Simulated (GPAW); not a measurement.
## A self-consistent single point of CoW₃ (Pm-3m, 4 atoms in the cell) with GPAW

Computed with LDA (Perdew-Wang 92), GPAW PAW datasets LDA (gpaw-data 1.0.1) (plane waves; GPAW).

Input as run:

```python
from ase import Atoms
from ase.units import GPa
from gpaw import GPAW, PW

atoms = Atoms(['Co', 'W', 'W', 'W'],
              cell=[[3.840534, 0.000000, 0.000000],
                    [0.000000, 3.840534, 0.000000],
                    [0.000000, 0.000000, 3.840534]],
              scaled_positions=[[0.000000, 0.000000, 0.000000],
                                [0.000000, 0.500000, 0.500000],
                                [0.500000, 0.000000, 0.500000],
                                [0.500000, 0.500000, 0.000000]],
              pbc=True)

calc = GPAW(mode=PW(850),
            xc='LDA',
            kpts={'size': (6, 6, 6), 'gamma': True},
            occupations={'name': 'methfessel-paxton', 'width': 0.136, 'order': 0},
            nbands=-8,
            convergence={'density': 1e-05},
            symmetry={'symmorphic': False, 'tolerance': 0.0005},
            maxiter=100,
            txt='-')

atoms.calc = calc

energy = atoms.get_potential_energy()
print('Energy (eV):', round(energy, 6))
forces = atoms.get_forces()
print('Forces (eV/Ang):')
print(forces.round(5))
stress = atoms.get_stress()
print('Stress (GPa, Voigt):', (stress / GPa).round(4))
```

The program printed (abridged):

```
Input parameters:
  convergence: {density: 1e-05}
  kpts: {gamma: True,
         size: (6, 6, 6)}
  maxiter: 100
  mode: {ecut: 850.0,
         name: pw}
  nbands: -8
  occupations: {name: methfessel-paxton,
                order: 0,
                width: 0.136}
  symmetry: {symmorphic: False,
             tolerance: 0.0005}

species:
  Co:
    name: Cobalt
    Z: 27.0
    valence: 9
    core: 18
    charge: 0.0
    file: Co.LDA.gz

    # Using partial waves for Co as LCAO basis

  W:
    name: Tungsten
    Z: 74.0
    valence: 14
    core: 60
    charge: 0.0
    file: W.LDA.gz

    # Using partial waves for W as LCAO basis

Reference energy: -1353386.585345  # eV

Spin-paired calculation

Convergence criteria:
 Maximum [total energy] change in last 3 cyles: 0.0005 eV / valence electron
 Maximum integral of absolute [dens]ity change: 1e-05 electrons / valence electron
 Maximum integral of absolute [eigenst]ate change: 4e-08 eV^2 / valence electron
 Maximum number of scf [iter]ations: 100

Symmetries present (total): 48
Symmetries with fractional translations: 0
216 k-points: 6 x 6 x 6 Monkhorst-Pack grid + [1/12,1/12,1/12]
20 k-points in the irreducible part of the Brillouin zone
       k-points in crystal coordinates                weights
   0:     0.00000000    0.00000000    0.00000000          1/216
   1:     0.16666667    0.00000000    0.00000000          6/216
   2:     0.16666667    0.16666667    0.00000000         12/216
   [... 7 lines left out ...]
          ...
  19:     0.50000000    0.50000000    0.50000000          1/216

Wave functions: Plane wave expansion
  Cutoff energy: 850.000 eV
  Number of coefficients (min, max): 3164, 3218
  Pulay-stress correction: 0.000000 eV/Ang^3 (de/decut=0.000000)

Occupation numbers: Methfessel-Paxton:
  width: 0.1360  # eV
  order: 0

Eigensolver

Densities:
  Coarse grid: 27*27*27 grid
  Fine grid: 54*54*54 grid
  Total Charge: 0.000000

Density mixing:
  Method: separate
  Backend: pulay
  Linear mixing parameter: 0.05
  old densities: 5
  Damping of long wavelength oscillations: 50

Hamiltonian:
  XC and Coulomb potentials evaluated on a 54*54*54 grid
  External potential:
    NoExternalPotential

Number of atoms: 4
Number of atomic orbitals: 48
Number of bands in calculation: 33
Number of valence electrons: 51
Bands to converge: occupied

Density initialized from atomic densities
  33 bands from LCAO basis set

Atomic positions and initial magnetic moments

Positions:
   0 Co     0.000000    0.000000    0.000000    ( 0.0000,  0.0000,  0.0000)
   1 W      0.000000    1.920267    1.920267    ( 0.0000,  0.0000,  0.0000)
   2 W      1.920267    0.000000    1.920267    ( 0.0000,  0.0000,  0.0000)
   3 W      1.920267    1.920267    0.000000    ( 0.0000,  0.0000,  0.0000)

Unit cell:
           periodic     x           y           z      points  spacing
  1. axis:    yes    3.840534    0.000000    0.000000    27     0.1422
  2. axis:    yes    0.000000    3.840534    0.000000    27     0.1422
  3. axis:    yes    0.000000    0.000000    3.840534    27     0.1422

  Lengths:   3.840534   3.840534   3.840534
  Angles:   90.000000  90.000000  90.000000

Effective grid spacing dv^(1/3) = 0.1422

     iter     time        total  log10-change:
                         energy   eigst   dens
iter:   1 --:--:--   -48.454045
iter:   2 --:--:--   -47.810150   -0.78  -1.33
iter:   3 --:--:--   -47.589281   -1.58  -1.37
iter:   4 --:--:--   -47.277176   -1.04  -1.42
iter:   5 --:--:--   -47.597715   -0.98  -1.75
iter:   6 --:--:--   -47.706132   -1.94  -1.67
iter:   7 --:--:--   -47.022121   -1.59  -1.61
iter:   8 --:--:--   -46.979253   -1.95  -2.14
iter:   9 --:--:--   -46.977745   -3.29  -2.76
iter:  10 --:--:--   -46.995409c  -2.50  -2.77
iter:  11 --:--:--   -46.976340c  -2.70  -2.41
iter:  12 --:--:--   -46.976557c  -3.96  -3.48
iter:  13 --:--:--   -46.976347c  -4.90  -3.36
iter:  14 --:--:--   -46.976371c  -6.07  -3.67
iter:  15 --:--:--   -46.976436c  -5.30  -3.72
iter:  16 --:--:--   -46.976375c  -5.87  -3.73
iter:  17 --:--:--   -46.976358c  -6.18  -3.91
iter:  18 --:--:--   -46.976370c  -6.30  -4.03
iter:  19 --:--:--   -46.976344c  -5.83  -4.21
iter:  20 --:--:--   -46.976351c  -6.82  -4.27
iter:  21 --:--:--   -46.976355c  -7.14  -4.81
iter:  22 --:--:--   -46.976352c  -7.84c -5.17c

Converged after 22 iterations.

Dipole moment: (0.000000, -0.000000, 0.000000) |e|*Ang

Energy contributions relative to reference atoms: (reference = -1353386.585345)

Kinetic:        +33.128035
Potential:      -34.095814
External:        +0.000000
XC:             -45.727716
Entropy (-ST):   -0.043803
Local:           -0.258956
SIC:             +0.000000
--------------------------
Free energy:    -46.998254
Extrapolated:   -46.976352

Showing only first 2 kpts
 Kpt  Band  Eigenvalues  Occupancy
  0    23     13.94930    0.00002
  0    24     16.59340    0.00000
  0    25     16.59340    0.00000
  0    26     16.59340    0.00000

  1    23     14.00356    0.00000
  1    24     14.90554    0.00000
  1    25     14.90554    0.00000
  1    26     15.83030    0.00000

Fermi level: 13.53400

No gap
No difference between direct/indirect transitions
Energy (eV): -46.976352

Forces in eV/Ang:
  0 Co   -0.00000   -0.00000   -0.00000
  1 W     0.00000   -0.00000   -0.00000
  2 W    -0.00000    0.00000   -0.00000
  3 W    -0.00000   -0.00000    0.00000

Stress tensor:
     0.016935    -0.000000     0.000000
    -0.000000     0.016935     0.000000
     0.000000     0.000000     0.016935
Stress (GPa, Voigt): [ 2.7132  2.7132  2.7132  0.      0.     -0.    ]
```

The run converged in 22 iterations. GPAW prints stress with tension positive.

The starting cell comes from a database of computed structures (which also holds hypothetical and non-ambient phases and stackings), without a prior relaxation at this level. Its lattice was rescaled by a random factor within 2.5 % of one. Spin-orbit coupling is off. Spin polarisation is off.

Cost on one core of a shared machine: roughly 90 s.
